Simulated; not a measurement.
**Effect of uniaxial strain ε_xx = +1.50 % on ZrSe2**

Start from ZrSe2 in the CdI2 type structure (space group P-3m1, No. 164; a = 3.7351 Å, c = 6.0315 Å; layered, stacked along the Cartesian z axis). Axes: x lies along a and z along c of the hexagonal cell.

Now apply this change: the cell is stretched by 1.50 % along x with no lateral relaxation, atoms relaxed at fixed cell.

All numbers come from PBE-D3(BJ), scalar-relativistic without spin-orbit coupling. k-mesh 14×14×8 (Γ-centred); smearing 0.05 eV (Fermi–Dirac).

* **Volume per atom**: 24.65 Å³ (base 24.29 Å³)
* **Space group**: C2/m (No. 12) (base P-3m1 (No. 164))
* **Shortest interatomic distance**: 2.684 Å (base 2.684 Å)
* **Energy relative to the base (free energy F)**: +1.8 meV/atom
* **Pressure (mean of the normal stresses, compression positive)**: -0.7 GPa (base 0.0 GPa)
* **Band gap**: 0.06 eV (base zero)
* **Gap character**: indirect, Γ → L₂
* **Valence-band top at Γ (three highest levels, from the VBM)**: 0.00, -0.11, -0.20 eV
* **Largest internal atomic displacement**: 0.014 Å
* **Stress (xx, yy, zz, yz, xz, xy; compression positive)**: (-1.6, -0.3, -0.1, 0.1, 0.0, 0.0) GPa (rough)

Without a gap, meshes like the base's 14×14×8 leave anisotropic stresses uncertain by several tenths of a GPa, and small strain energies with them. Whether these cells are dynamically stable was not tested. All final runs are without spin polarisation. Gaps under 0.05 eV, about the width of the smearing, are given as zero. The zero or small gap of ZrSe2 can change with the level of theory. k-point labels follow each cell's own Brillouin zone.
